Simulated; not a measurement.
Charge-transition levels above the valence-band maximum in zinc-blende BN (eV), with each charge state at its own geometry relaxed with PBE and evaluated with PBE, r2SCAN. Host gaps: PBE 4.46 eV, r2SCAN 4.99 eV. Details: 64-site cell; 2×2×2 shifted k-points; charged states image-corrected; no Hubbard U; the corrections of the +2 and +1 states of N vacancy + 1 H are only 0.77 and 0.07 eV in PBE, so its +2/+1 and +1/0 levels may be off by some tenths; N vacancy + 1 H and H on the N site are the same defect from two starts, so their equal +1/0 levels aren't independent and count twice in the averages; flagged in the runs: for some of the defects a doubtful potential alignment, a strain field that reaches the edge of the cell.

```csv
defect,PBE,r2SCAN
N vacancy + 1 H (+1/0),2.62,2.99
Fe on the B site (+1/0),1.85,1.84
H interstitial started at a bond centre (+1/0),3.05,3.29
N vacancy + 1 H (+2/+1),2.29,2.57
B interstitial (+1/0),3.55,3.86
N interstitial started as a split pair with N (+1/0),1.04,1.36
H on the N site (+1/0),2.62,2.99
```

PBE less r2SCAN: over the 7 rows with both numbers (drawn at random from the settled rows of this host; unsettled states are left out), mean -0.27 eV, median -0.31 eV, mean size 0.27 eV, from -0.38 to 0.01 eV.
